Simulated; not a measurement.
**rock-salt WN (1 1 1) on corundum (0 0 1) (film strained to the substrate, started from cuts of the bulks and a machine-learned relaxation; slabs Al36O54 and N28W28, both on their formulas)**

A periodic stack without vacuum, rock-salt WN (1 1 1) on corundum (0 0 1) (film strained to the substrate, started from cuts of the bulks and a machine-learned relaxation; slabs Al36O54 and N28W28, both on their formulas): substrate slab Al36O54, film N28W28, surface cells [[-1, 1], [-2, -1]] and [[1, -3], [3, -2]], film strained by +2.3 and +2.3 %, outermost planes Al/Al and W/N as cut, which need not be the usual terminations.

The start was prepared with a machine-learned potential, and the result is one local minimum, with the in-plane cell held and forces under 0.04 eV/Å; the film can end far from its bulk form.

These are PBE (plane waves to 420 eV, PAW) values and carry that method's errors. Spin–orbit coupling is left out; the runs are not spin-polarised. Its k-point mesh 4×4×1, Fermi–Dirac width 0.05 eV.

| Item | Result |
|---|---|
| interface area | 60.1 Å² |
| period | 25.63 Å |
| heights between the nearest atoms of the two slabs at the two interfaces | 1.22 and 1.78 Å |
| Al–W contacts across the interfaces within 1.22 times the sum of covalent radii | 8, mean 3.27 Å |
| Al–N contacts across the interfaces within 1.22 times the sum of covalent radii | 4, mean 1.99 Å |
| O–W contacts across the interfaces within 1.22 times the sum of covalent radii | 1, mean 1.81 Å |

```xyz
146
Lattice="8.3264 -0.0019 0.2063 4.1607 7.2102 0.2711 -0.3938 -2.8001 25.5741" Properties=species:S:1:pos:R:3 pbc="T T T"
Al     8.8935     4.6034     3.2163
Al     4.7369     2.2376     3.0902
Al     8.9527    -0.1840     3.1298
Al     7.4886     2.2143     1.5133
Al     3.4791    -0.1704     1.3536
Al    11.7644     4.7097     1.7654
Al    10.2982     2.2193     2.9124
Al     6.1465    -0.1649     2.8452
Al     6.1611     4.6300     2.9315
Al     7.4888     2.1777     5.0003
Al     3.3324    -0.2266     4.8396
Al    11.6381     4.5708     5.1630
O      6.0645     3.0638     2.0264
O      1.9921     0.6311     1.8283
O     10.2175     5.5170     2.0719
O      8.9320     3.0734     2.0479
O      4.8407     0.7351     1.9628
O      4.8464     5.5319     2.1064
O      9.0063     1.4311     4.2124
O      9.0051     6.2346     4.3337
O      4.8327     3.8396     4.1996
O      3.2439     1.4736     4.0870
O     11.5633     6.2590     4.4002
O      7.4107     3.8678     4.2464
O     10.2516     3.6944     4.2695
O      6.1076     1.2764     4.1688
O      6.1098     6.0860     4.2844
O      3.4118     3.0177     1.9399
O      7.6013     0.5418     1.9976
O      7.5979     5.3684     2.1040
Al     7.4229     2.1037     7.6929
Al     3.2508    -0.2949     7.5310
Al    11.5703     4.5137     7.8525
Al    10.2505     2.1468     5.5534
Al     6.0944    -0.2396     5.4256
Al     6.0731     4.5725     5.5329
Al     8.8152     4.5204     7.2226
Al     4.6558     2.1211     7.0909
Al     8.8223    -0.2839     7.1898
Al    10.1797     2.0587     9.4742
Al     5.9918    -0.2849     9.2789
Al     5.9639     4.4539     9.3786
O      8.7308     2.8591     6.4365
O      4.5647     0.4579     6.2815
O      4.5596     5.2770     6.4208
O      7.4505     0.6610     6.3815
O      7.4355     5.4768     6.4836
O      3.2665     3.0761     6.3082
O      7.5001     3.7673     8.6170
O      3.3444     1.3428     8.4508
O      7.5006    -1.0738     8.5508
O     10.0452     3.7376     8.6762
O      5.8912     1.3715     8.4903
O      1.7350    -1.0569     8.4073
O      8.7792     1.1637     8.6393
O      4.6241    -1.2445     8.4399
O      4.5954     3.5699     8.5423
O      6.1854     2.8915     6.3863
O      2.0131     0.4797     6.2412
O     10.3411     5.2870     6.5467
Al    10.0654     1.9471    12.1818
Al     5.8914    -0.4208    11.9558
Al     5.8380     4.2237    11.9884
Al     8.7579     4.4506     9.8568
Al     4.5660     2.0746     9.7778
Al     8.7348    -0.3633     9.9123
Al     7.2711     1.9460    11.7985
Al     3.2644    -0.2753    11.4720
Al    11.4511     4.3637    12.0190
Al     8.6352     4.3709    12.5416
Al     4.4795     1.9175    13.3834
Al     8.1909    -0.2667    13.7900
O      3.0464     2.7497    10.6622
O      7.2089     0.3431    10.7265
O      7.2395     5.1884    10.9603
O      1.7802     0.5186    10.6448
O     10.0225     5.2608    11.0050
O      5.9513     2.9216    10.6985
O      5.9663     1.1357    12.8842
O      1.3466    -1.3431    13.9247
O     10.1048     3.5491    13.0227
O      8.5929     1.2019    12.9735
O      4.3612    -1.1405    12.7275
O      4.4329     3.5961    12.8923
O      7.1570     3.5173    12.9770
O      3.0635     1.0365    12.8089
O      7.1527    -1.3126    12.8988
O      8.7449     2.8482    10.9243
O      4.6977     0.3889    10.5940
O      4.6756     5.1901    10.8898
N      1.6025     2.8283    15.4908
N      6.6606     4.2992    16.8939
N      3.9669     4.7545    17.6059
N      8.8055     6.1267    17.2392
N      1.7731    -0.3904    17.4448
N      7.4810     1.0153    17.6338
N      4.5567     1.9435    15.2974
N      3.7130    -0.0206    19.6869
N      0.8338     0.8282    19.6147
N      6.2028     1.9828    19.7796
N      3.5926     2.8487    19.6396
N      9.2621     3.7185    20.5835
N      5.5054     5.1686    19.9046
N      7.0375    -1.5944    20.2064
N     11.0453     4.5272    23.4608
N      3.5194    -1.9602    21.9857
N      0.1189    -0.4653    21.8980
N      5.5646     0.0907    22.0828
N      2.4673     1.0928    21.9662
N      8.0181     2.3411    22.1846
N      5.4102     3.2153    21.9793
N      5.9832     1.9265    24.4469
N      3.0178     2.3926    25.2671
N      7.9684     4.0977    25.2756
N      5.2958     4.6066    24.7324
N      6.5818    -1.0248    25.1356
N      3.6861    -0.2454    24.5718
N      8.6256     0.6289    24.6447
W      8.7577     4.0609    16.7680
W      5.3840     5.6729    15.9948
W     10.9003     6.0599    16.8909
W      3.6346     0.4520    16.2292
W      0.8845     1.2144    16.2816
W      6.2700     2.2365    16.4672
W      3.3338     3.3181    16.3278
W      2.6834     1.4199    18.4197
W      8.2968     2.5450    18.8974
W      5.3503     3.3396    18.5540
W     10.5002     4.1959    18.9748
W      7.3972     5.4242    18.7356
W     -0.0845    -0.6831    18.5047
W      5.5116     0.4192    18.3848
W      5.0356    -1.3993    20.6328
W      1.9915    -0.7145    21.1508
W      7.2472     0.5943    20.8658
W      4.3122     1.7058    21.2669
W      1.7800     2.9950    22.1911
W      7.0762     3.7840    20.9580
W      4.1131     4.7165    21.6612
W      4.2968     3.0310    23.7670
W     10.0284     3.8188    25.0219
W      6.9325     5.4249    24.0701
W      8.2603    -1.2497    23.9532
W      5.4851     0.1826    24.0911
W      2.1835     0.9617    23.9743
W      8.0288     2.3855    24.1545
```
